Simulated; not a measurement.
A set of cells, compared by their work function (top / bottom face where they differ).

Cell A: a slab of composition Al11, 11 atoms, hexagonal cell of 2.72 Å (6.4 Å²), symmetry P-3m1, 23.7 Å thick under 14 Å of vacuum, in-plane vectors held at the given values, so it may be strained; planes from bottom to top: Al × 11; a model cell; spin state with PBE: run without spin, k-point mesh 19×19×1.
```
CELL_PARAMETERS angstrom
      2.72059     0.00000     0.00000
      1.36030     2.35610     0.00000
      0.00000     0.00000    38.21355
ATOMIC_POSITIONS crystal
  Al 0.66667 0.66667 0.18952
  Al 0.00000 0.00000 0.25231
  Al 0.33333 0.33333 0.31428
  Al 0.66667 0.66667 0.37638
  Al 0.00000 0.00000 0.43817
  Al 0.33333 0.33333 0.50000
  Al 0.66667 0.66667 0.56183
  Al 0.00000 0.00000 0.62362
  Al 0.33333 0.33333 0.68572
  Al 0.66667 0.66667 0.74769
  Al 0.00000 0.00000 0.81048
```

Cell B: a slab of composition Al11, 11 atoms, hexagonal cell of 2.86 Å (7.1 Å²), symmetry P-3m1, 22.7 Å thick under 17 Å of vacuum, in-plane vectors held at the given values, so it may be strained; planes from bottom to top: Al × 11; a model cell; spin state with PBE: run without spin, k-point mesh 18×18×1.
```yaml
crystal:
  lattice:
    - [2.86378, 0.00000, 0.00000]
    - [1.43189, 2.48011, 0.00000]
    - [0.00000, 0.00000, 39.38269]
  atoms:
    - { symbol: Al, position: [0.66667, 0.66667, 0.21133] }
    - { symbol: Al, position: [0.00000, 0.00000, 0.27009] }
    - { symbol: Al, position: [0.33333, 0.33333, 0.32752] }
    - { symbol: Al, position: [0.66667, 0.66667, 0.38510] }
    - { symbol: Al, position: [0.00000, 0.00000, 0.44262] }
    - { symbol: Al, position: [0.33333, 0.33333, 0.50000] }
    - { symbol: Al, position: [0.66667, 0.66667, 0.55738] }
    - { symbol: Al, position: [0.00000, 0.00000, 0.61490] }
    - { symbol: Al, position: [0.33333, 0.33333, 0.67248] }
    - { symbol: Al, position: [0.66667, 0.66667, 0.72991] }
    - { symbol: Al, position: [0.00000, 0.00000, 0.78867] }
```

Cell C: a slab of composition Al11, 11 atoms, hexagonal cell of 3.01 Å (7.8 Å²), symmetry P-3m1, 22.0 Å thick under 19 Å of vacuum, in-plane vectors held at the given values, so it may be strained; planes from bottom to top: Al × 11; a model cell; spin state with PBE: run without spin, k-point mesh 18×18×1.
```yaml
crystal:
  lattice:
    - [3.00697, 0.00000, 0.00000]
    - [1.50349, 2.60411, 0.00000]
    - [0.00000, 0.00000, 40.55182]
  atoms:
    - { symbol: Al, position: [0.66667, 0.66667, 0.22935] }
    - { symbol: Al, position: [0.00000, 0.00000, 0.28437] }
    - { symbol: Al, position: [0.33333, 0.33333, 0.33817] }
    - { symbol: Al, position: [0.66667, 0.66667, 0.39200] }
    - { symbol: Al, position: [0.00000, 0.00000, 0.44592] }
    - { symbol: Al, position: [0.33333, 0.33333, 0.50000] }
    - { symbol: Al, position: [0.66667, 0.66667, 0.55408] }
    - { symbol: Al, position: [0.00000, 0.00000, 0.60800] }
    - { symbol: Al, position: [0.33333, 0.33333, 0.66183] }
    - { symbol: Al, position: [0.66667, 0.66667, 0.71563] }
    - { symbol: Al, position: [0.00000, 0.00000, 0.77065] }
```

Cell D: a slab of composition Al11, 11 atoms, hexagonal cell of 3.15 Å (8.6 Å²), symmetry P-3m1, 21.0 Å thick under 21 Å of vacuum, in-plane vectors held at the given values, so it may be strained; planes from bottom to top: Al × 11; a model cell; spin state with PBE: run without spin, k-point mesh 17×17×1.
```
Al
1.0
    3.15016     0.00000     0.00000
    1.57508     2.72812     0.00000
    0.00000     0.00000    41.72095
Al
11
Direct
  0.66667   0.66667   0.24841
  0.00000   0.00000   0.30016
  0.33333   0.33333   0.35039
  0.66667   0.66667   0.40020
  0.00000   0.00000   0.45012
  0.33333   0.33333   0.50000
  0.66667   0.66667   0.54988
  0.00000   0.00000   0.59980
  0.33333   0.33333   0.64961
  0.66667   0.66667   0.69984
  0.00000   0.00000   0.75159
```

All numbers come from an electronic-structure code, plane waves with PAW, the program's default PAW set, cutoff 420 eV, 500 eV for r2SCAN. The structures are at rest with PBE+D3(BJ), within the held lattices; other levels are single points on them. Neutral cells; Fermi-Dirac smearing of at most 0.10 eV in the solids, energies taken to zero width. The lattices are those relaxed with PBE+D3(BJ) or held as stated, so at other levels the solids can be strained, which adds to the spread. No structure search was made; lower ones may exist. No correction for cell size. A dispersion term ran beside these levels; it doesn't touch the electrons. Vacuum level less Fermi level; the slabs are metallic.

Problem. Predict the work function (top / bottom face where they differ) (eV) of each cell with r2SCAN.

Solution. 
```csv
cell,r2SCAN
A,4.03
B,4.09
C,4.21
D,4.32
```

With r2SCAN the top face's value is lowest for A and highest for D.

Problem. How do the other levels compare?

Solution. 
| system | PBE |
|---|---|
| A | 3.99 |
| B | 4.04 |
| C | 4.15 |
| D | 4.26 |

With PBE the top face's value is lowest for A and highest for D.
